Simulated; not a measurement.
Consider interstitial H in Cd(GaSe2)2 (I-4), charge state +1. Level of theory: PBE, PAW (plane waves to 420 eV).

Settings: 56 host sites, the relaxed PBE lattice, the Γ point alone, smearing 0.01 eV, spin-restricted, no image-charge correction. Energies are static. The charge state is imposed; whether it is stable for some Fermi level was not computed. Sites that were not tried may lie lower.

Barriers: single points on a 2×2×2 k-point mesh shifted by half a step at the bands' geometries.

Relaxed starting cell (atoms counted from 1):

```yaml
crystal:
  lattice:
    - [11.73923, 0.00000, 0.00000]
    - [0.00000, 11.73923, 0.00000]
    - [0.00000, 0.00000, 10.97254]
  atoms:
    - { symbol: Cd, position: [0.99972, 0.00293, 0.99917] }
    - { symbol: Cd, position: [0.99829, 0.50295, 0.99937] }
    - { symbol: Cd, position: [0.50324, 0.00424, 0.00246] }
    - { symbol: Cd, position: [0.52077, 0.48717, 0.98331] }
    - { symbol: Ga, position: [0.25024, 0.00246, 0.25063] }
    - { symbol: Ga, position: [0.24144, 0.48980, 0.26427] }
    - { symbol: Ga, position: [0.75105, 0.00025, 0.25068] }
    - { symbol: Ga, position: [0.75053, 0.50138, 0.25043] }
    - { symbol: Ga, position: [0.25191, 0.24976, 0.00031] }
    - { symbol: Ga, position: [0.24073, 0.76564, 0.98787] }
    - { symbol: Ga, position: [0.75293, 0.24884, 0.00025] }
    - { symbol: Ga, position: [0.75182, 0.75293, 0.00098] }
    - { symbol: Se, position: [0.13015, 0.36426, 0.13537] }
    - { symbol: Se, position: [0.13052, 0.86552, 0.13905] }
    - { symbol: Se, position: [0.63414, 0.36157, 0.13986] }
    - { symbol: Se, position: [0.63183, 0.86466, 0.13799] }
    - { symbol: Se, position: [0.11393, 0.11983, 0.36236] }
    - { symbol: Se, position: [0.11369, 0.62014, 0.36480] }
    - { symbol: Se, position: [0.61451, 0.11872, 0.36140] }
    - { symbol: Se, position: [0.61170, 0.61877, 0.36125] }
    - { symbol: Se, position: [0.36950, 0.13794, 0.13955] }
    - { symbol: Se, position: [0.35226, 0.61565, 0.11176] }
    - { symbol: Se, position: [0.86990, 0.13628, 0.13907] }
    - { symbol: Se, position: [0.86856, 0.63786, 0.13858] }
    - { symbol: Se, position: [0.38761, 0.38053, 0.36482] }
    - { symbol: Se, position: [0.38430, 0.88060, 0.36149] }
    - { symbol: Se, position: [0.88624, 0.38326, 0.36277] }
    - { symbol: Se, position: [0.88733, 0.88207, 0.36211] }
    - { symbol: Cd, position: [0.24923, 0.24860, 0.50294] }
    - { symbol: Cd, position: [0.24997, 0.75182, 0.50430] }
    - { symbol: Cd, position: [0.75086, 0.25006, 0.49967] }
    - { symbol: Cd, position: [0.74955, 0.75099, 0.49741] }
    - { symbol: Ga, position: [0.00074, 0.25108, 0.75008] }
    - { symbol: Ga, position: [0.99661, 0.75272, 0.74745] }
    - { symbol: Ga, position: [0.50127, 0.24793, 0.74762] }
    - { symbol: Ga, position: [0.50032, 0.75154, 0.74797] }
    - { symbol: Ga, position: [0.99962, 0.00166, 0.49978] }
    - { symbol: Ga, position: [0.99843, 0.50047, 0.50226] }
    - { symbol: Ga, position: [0.50160, 0.99940, 0.49779] }
    - { symbol: Ga, position: [0.50062, 0.50130, 0.50249] }
    - { symbol: Se, position: [0.38258, 0.11209, 0.63608] }
    - { symbol: Se, position: [0.38116, 0.61415, 0.63987] }
    - { symbol: Se, position: [0.88218, 0.11518, 0.63794] }
    - { symbol: Se, position: [0.87941, 0.61503, 0.63721] }
    - { symbol: Se, position: [0.36581, 0.36754, 0.86102] }
    - { symbol: Se, position: [0.36733, 0.87483, 0.86021] }
    - { symbol: Se, position: [0.86467, 0.36901, 0.86300] }
    - { symbol: Se, position: [0.86353, 0.87143, 0.86257] }
    - { symbol: Se, position: [0.11890, 0.38762, 0.63836] }
    - { symbol: Se, position: [0.11733, 0.88792, 0.63809] }
    - { symbol: Se, position: [0.61906, 0.38612, 0.63777] }
    - { symbol: Se, position: [0.61909, 0.88664, 0.63606] }
    - { symbol: Se, position: [0.13755, 0.13292, 0.86240] }
    - { symbol: Se, position: [0.13445, 0.63514, 0.85987] }
    - { symbol: Se, position: [0.63822, 0.13186, 0.86180] }
    - { symbol: Se, position: [0.64061, 0.63639, 0.85869] }
    - { symbol: H, position: [0.41518, 0.69252, 0.19606] }
```
Cell charge +1.

End state 1 differs by these moves (Å; atoms that move under 0.08 Å are left out):

```csv
atom,element,Δx,Δy,Δz
3,Cd,-0.02,-0.03,-0.07
4,Cd,-0.24,0.18,0.21
5,Ga,-0.13,0.09,-0.16
6,Ga,0.11,0.13,-0.16
10,Ga,0.12,-0.17,0.11
22,Se,0.19,0.29,0.30
26,Se,-0.22,0.22,0.29
30,Cd,-0.15,-0.24,0.14
35,Ga,0.01,0.09,0.05
39,Ga,0.16,0.14,0.16
41,Se,0.03,0.06,0.04
56,Se,-0.05,-0.04,0.06
57,H,0.32,1.69,1.18
```

**Question.** Estimate the forward and backward barriers to end state 1 that PBE, PAW returns for this input.

**Answer.** forward 0.30 eV, backward 0.30 eV; at the saddle point atom 57 has neighbours Se at 1.78, Se at 1.84 Å. The saddle point's order was not checked.
